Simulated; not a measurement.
**Ru vacancy + W on the Ru site (V_Ru+W_Ru) in hcp Ru**

All values below come from PBE, PAW (plane waves to 420 eV). Set-up: 48-site cell; 4×4×4 shifted k-points; start: the Ru site; Ru 2.66 Å away; no spin–orbit coupling; energies good to tenths of an eV; the relaxation kept the symmetry of the starting site; relaxed from one start, so a lower configuration may exist; flagged in the runs: a host that isn't quite at rest in this cell.

Neighbours after relaxation, in Å: of the emptied site: W 2.59, Ru 2.62, Ru 2.62, Ru 2.64, Ru 2.64, Ru 2.65, Ru 2.71, Ru 2.71 (the shell may go on); of the W atom: Ru 2.64, Ru 2.64, Ru 2.65, Ru 2.65, Ru 2.70, Ru 2.71, Ru 2.71, Ru 2.73 (the shell may go on).

Formation energies E_f are those of the neutral cell. Chemical conditions: host crystal and elements as references (Δμ(Ru) = 0.00 eV, Δμ(W) = 0.00 eV; W taken from its element, since no compound that bounds it was computed at this level; only phases computed here count, gases as isolated molecules at 0 K). Reference phases: Ru: hcp Ru, W: bcc W.

| charge | moment (μB) | largest move off a lattice site (Å) | E_f, host crystal and elements as references (eV) |
|---|---|---|---|
| 0 | not spin-polarised | 0.07 | 2.47 |

Flagged in the runs: a host that isn't quite at rest in this cell.

All states together cost roughly 30 core-minutes.
